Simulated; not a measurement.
## CoP: pressure 0.3 GPa

Consider CoP (space group Pnma, No. 62; a = 5.000 Å, b = 3.235 Å, c = 5.469 Å; non-magnetic).

The change: a hydrostatic pressure of 0.3 GPa.

All numbers come from DFT with PBEsol, PAW potentials and a 420 eV plane-wave cutoff, no spin-orbit coupling. Γ-centred 9×14×9 mesh, Fermi–Dirac width 0.05 eV.

The volume per atom stays essentially unchanged (11.06 Å³ against 11.04 Å³) and the density stays essentially unchanged (6.75 g/cm³ against 6.76 g/cm³). The shortest interatomic distance hardly moves (4.116 bohr against 4.115 bohr) and the enthalpy H = E + PV relative to the base's energy amounts to +0.02 eV/atom. The band gap remains zero.

Final structure:

```
CELL_PARAMETERS angstrom
      4.99760     0.00000     0.00000
      0.00000     3.23359     0.00000
      0.00000     0.00000     5.46601
ATOMIC_POSITIONS crystal
  Co 0.50175 0.25000 0.69550
  Co 0.49825 0.75000 0.30450
  Co 0.99825 0.75000 0.19550
  Co 0.00175 0.25000 0.80450
  P  0.69003 0.25000 0.08281
  P  0.30997 0.75000 0.91719
  P  0.80997 0.75000 0.58281
  P  0.19003 0.25000 0.41719
```

Load acts through the strain it causes; cell and atoms are relaxed under it. No phonon test of stability was made. Seeded moments were not kept for the base. The final runs are not spin-polarised.
